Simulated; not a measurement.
Start from TiN in the rock salt structure (space group Fm-3m, No. 225; a = 4.248 Å; relaxed with 0.1 eV smearing). Axes: x, y, z lie along the cube axes.

Level of theory: PBE, PAW, cutoff 420 eV, scalar-relativistic without spin-orbit coupling.

A first run, uniaxial strain ε_zz = +2.01 %, gives secant values C11 ≈ 510 GPa and C12 ≈ 120 GPa from its stress. A second run applies biaxial strain +1.20 %, plane normal [001], relaxed out of plane.

**Question.** What does linear elasticity predict for −ε⊥/ε∥ in the second run, and what does the run give?

**Answer.** Linear elasticity: 2 C12/C11 = 0.47. The run gives 0.43; any difference comes from nonlinear terms at these strains and numerical noise.

Whether these cells are dynamically stable was not tested. All final runs are without spin polarisation.
